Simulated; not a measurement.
A structure of TaN(111), N-ended-slab (7 atoms) off equilibrium:

```yaml
crystal:
  lattice:
    - [3.11100, 0.00000, 0.00000]
    - [-1.55550, 2.69421, 0.00000]
    - [0.00000, 0.00000, 25.62100]
  atoms:
    - { symbol: N, position: [0.33333, 0.66667, 0.35127] }
    - { symbol: Ta, position: [0.66667, 0.33333, 0.40085] }
    - { symbol: N, position: [0.00000, 0.00000, 0.45042] }
    - { symbol: Ta, position: [0.33333, 0.66667, 0.50000] }
    - { symbol: N, position: [0.66667, 0.33333, 0.54958] }
    - { symbol: Ta, position: [0.00000, 0.00000, 0.59915] }
    - { symbol: N, position: [0.33333, 0.66667, 0.64873] }
```

Computed with PBE+D3(BJ) (plane waves to 420 eV, PAW). No spin–orbit coupling; the runs are not spin-polarised. Its k-point mesh 18×18×1, Fermi–Dirac width 0.05 eV.

Q: What forces act on the atoms (eV/Å, in the order given)?

A: 
```
atom     Fx     Fy      Fz
----  -----  -----  ------
N1    0.000  0.000   4.929
Ta2   0.000  0.000  -5.308
N3    0.000  0.000  -0.150
Ta4   0.000  0.000   0.000
N5    0.000  0.000   0.150
Ta6   0.000  0.000   5.308
N7    0.000  0.000  -4.929
```
